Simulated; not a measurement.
Here is the system:

End structure of a Au slab with (111) faces (7 atoms a cell, 7 planes), at the in-plane lattice given:

```
CELL_PARAMETERS angstrom
      2.88500     0.00000     0.00000
      1.44250     2.49848     0.00000
      0.00000     0.00000    31.50000
ATOMIC_POSITIONS crystal
  Au 0.00000 0.00000 0.24314
  Au 0.33333 0.33333 0.32269
  Au 0.66667 0.66667 0.40062
  Au 0.00000 0.00000 0.47831
  Au 0.33333 0.33333 0.55600
  Au 0.66667 0.66667 0.63393
  Au 0.00000 0.00000 0.71348
```

Model: 7-atom slab, 12x12x1 mesh, Fermi-Dirac 0.1 eV, dipole correction, single point; on the structure that PBE left; no spin, no spin-orbit, no U.

Task: What is the computed work function of the top face (r2SCAN, at the PBE geometry run with an electronic-structure code)?

Result: 5.24 eV
